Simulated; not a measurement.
**Carrier doping in GaAs**

The parent structure is GaAs in the zinc blende structure (space group F-43m, No. 216; a = 5.6590 Å).

Carriers are added at fixed cell with a uniform background; the Fermi–Dirac width is that of 300 K.

Computed with an electronic-structure code, PBEsol, PAW, cutoff 420 eV, spin-orbit coupling left out.

Notes on the quantities. Fermi level from band edge: Fermi level relative to the doped band's edge (positive inside the band; to 0.05 eV).

```tsv
variant	gap between the host's bands	Fermi level from band edge
undoped	0.42 eV	–
electrons 5.0×10^20 cm⁻³	0.42 eV	+0.75 eV
electrons 2.0×10^21 cm⁻³	0.42 eV	(withheld)
electrons 3.0×10^21 cm⁻³	0.42 eV	+1.10 eV
holes 5.0×10^20 cm⁻³	0.43 eV	+0.20 eV
holes 2.0×10^21 cm⁻³	0.44 eV	+0.40 eV
holes 3.0×10^21 cm⁻³	0.44 eV	+0.55 eV
```

Task: Fill in the withheld entries from the trend.

Result: 
- electrons 2.0×10^21 cm⁻³, Fermi level from band edge: +1.05 eV

Carriers are added with a uniform compensating background; total energy and stress of such cells depend on the potential's zero and are not compared; many-body gap narrowing is missing at this level. No phonon test of stability was made.
